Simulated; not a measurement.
Starting geometry of a relaxation of a model of amorphous Ta28B8N14, as a machine-learned potential (CHGNet) left it. It is a model cell: composition and starting density were chosen by hand, and all elements were melted together. Formal charges leave 122 electrons over.

```
CELL_PARAMETERS angstrom
      8.63139     0.00000     0.00000
      0.00000     8.63139     0.00000
      0.00000     0.00000     8.63139
ATOMIC_POSITIONS crystal
  Ta 0.36909 0.79285 0.63669
  Ta 0.00567 0.20571 0.00893
  Ta 0.26674 0.13747 0.47692
  Ta 0.21694 0.77825 0.96342
  Ta 0.69824 0.84028 0.51819
  Ta 0.33545 0.35251 0.24404
  Ta 0.40436 0.89162 0.29678
  Ta 0.68234 0.38182 0.10775
  Ta 0.76183 0.51024 0.58397
  Ta 0.38486 0.45370 0.58205
  Ta 0.94941 0.05525 0.54853
  Ta 0.95031 0.30086 0.32688
  Ta 0.07726 0.36227 0.69814
  Ta 0.53993 0.59632 0.32687
  Ta 0.18845 0.64738 0.33590
  Ta 0.84668 0.59831 0.91511
  Ta 0.62462 0.20263 0.43296
  Ta 0.01501 0.95150 0.22432
  Ta 0.41058 0.39944 0.89803
  Ta 0.48268 0.09036 0.72175
  Ta 0.75098 0.25957 0.79944
  Ta 0.86430 0.62808 0.26294
  Ta 0.68681 0.05607 0.13061
  Ta 0.55034 0.74317 0.99890
  Ta 0.04999 0.71135 0.66311
  Ta 0.87784 0.92919 0.85549
  Ta 0.11367 0.49802 0.03727
  Ta 0.34808 0.07189 0.04197
  B  0.66405 0.81257 0.24023
  B  0.97808 0.79844 0.43052
  B  0.16190 0.88619 0.46592
  B  0.16538 0.39374 0.44350
  B  0.24297 0.57328 0.78588
  B  0.01061 0.51460 0.48433
  B  0.79964 0.81986 0.08519
  B  0.35761 0.60465 0.12395
  N  0.54933 0.64372 0.56902
  N  0.81178 0.72990 0.71509
  N  0.55932 0.18873 0.95497
  N  0.29927 0.24609 0.70347
  N  0.23744 0.28383 0.03252
  N  0.71419 0.04400 0.65229
  N  0.97171 0.15247 0.77407
  N  0.62309 0.51127 0.90820
  N  0.41043 0.90105 0.86347
  N  0.59373 0.33127 0.63613
  N  0.82280 0.08471 0.33827
  N  0.44404 0.12846 0.27040
  N  0.10667 0.98509 0.99615
  N  0.73159 0.42720 0.34548
```

These are PBE, scalar-relativistic without spin-orbit coupling (plane waves to 420 eV, PAW) values and carry that method's errors. Sampling: one k-point at (1/4, 1/4, 1/4); Fermi-Dirac width 0.1 eV; no spin polarisation. One k-point is coarse where levels lie close to the Fermi energy, as here: forces can move by some tenths of an eV/Å on a denser mesh. The cell may change its volume, not its shape.

Neighbours within Ta-Ta 3.12 Å, Ta-B 2.49 Å, Ta-N 2.62 Å, B-B 1.97 Å, B-N 1.86 Å, N-N 1.70 Å count as bonded. Two cations that share two anions don't count as bonded, nor two that share one unless they lie closer than Ta-Ta 3.04 Å, Ta-B 2.42 Å, B-B 1.80 Å.

Task: What does the relaxation do?

Result: The energy falls by 40 meV/atom in 13 steps, and the largest force component goes from 0.97 to 0.025 eV/Å. The run converged. The volume changes by +0.8 %, to 648.1 Å³ (the energy change holds a step of up to some meV/atom where a fresh plane-wave basis is taken at the new cell). Stress components of up to 4.6 GPa stay. Mean coordination at one set of cut-offs (metal atoms count anions alone where O, N, F or Cl are present): Ta 2.64 to 2.57, B 6.25 to 6.25, N 5.29 to 5.14.

Task: How do the atoms move (Å, apart from the cell's own change and a common shift)?

Result: 
| atom | dx | dy | dz |
|---|---|---|---|
| Ta17 | -0.25 | 0.23 | -0.30 |
| N42 | 0.22 | -0.13 | 0.31 |
| N48 | -0.35 | 0.03 | -0.01 |
| N47 | -0.17 | -0.06 | 0.26 |
| Ta19 | -0.02 | 0.20 | 0.18 |
| Ta7 | -0.02 | -0.02 | -0.23 |
| Ta28 | -0.03 | 0.04 | -0.22 |
| Ta18 | -0.22 | 0.00 | -0.02 |
| Ta16 | 0.06 | -0.15 | -0.10 |
| Ta5 | 0.09 | 0.12 | -0.12 |
| Ta11 | 0.08 | -0.03 | 0.16 |
| Ta27 | -0.04 | 0.06 | 0.17 |
| N46 | 0.10 | -0.09 | -0.12 |
| Ta20 | 0.13 | -0.05 | -0.10 |
| N45 | -0.02 | -0.05 | -0.16 |
| Ta12 | -0.03 | -0.07 | 0.14 |
| N43 | 0.07 | 0.02 | 0.13 |
| B35 | 0.02 | -0.13 | -0.04 |
| Ta1 | 0.04 | -0.02 | -0.13 |
| B30 | 0.02 | 0.13 | -0.02 |
| N40 | 0.07 | -0.07 | 0.08 |
| B31 | 0.04 | 0.05 | -0.10 |
| Ta26 | 0.08 | -0.04 | 0.09 |
| Ta8 | 0.11 | -0.02 | -0.01 |
| B36 | -0.01 | 0.11 | 0.04 |
| Ta25 | 0.01 | 0.01 | -0.12 |
| Ta2 | 0.00 | 0.03 | 0.11 |
| Ta21 | 0.03 | -0.11 | 0.00 |
| N38 | 0.02 | -0.08 | -0.06 |
| N39 | -0.03 | 0.09 | -0.03 |
| Ta10 | -0.01 | -0.02 | 0.09 |
| Ta22 | 0.03 | 0.00 | 0.09 |
| Ta15 | 0.00 | -0.01 | 0.09 |
| B33 | -0.09 | 0.00 | -0.01 |
| Ta6 | -0.07 | 0.05 | -0.02 |
| Ta24 | 0.08 | 0.00 | 0.00 |
| Ta3 | 0.00 | 0.01 | 0.07 |
| Ta4 | 0.05 | 0.02 | -0.04 |
| Ta23 | 0.06 | 0.02 | -0.03 |
| N49 | -0.05 | -0.04 | 0.03 |
| B29 | -0.01 | -0.04 | -0.05 |
| N44 | 0.00 | 0.07 | 0.00 |
| B32 | 0.04 | 0.00 | 0.05 |
| Ta13 | 0.02 | -0.06 | 0.00 |
| B34 | 0.01 | -0.05 | 0.01 |
| N41 | -0.04 | 0.02 | -0.03 |
| N50 | 0.00 | 0.03 | -0.03 |
| N37 | 0.03 | 0.00 | -0.02 |
| Ta14 | -0.02 | -0.02 | 0.00 |
| Ta9 | -0.02 | 0.02 | -0.02 |
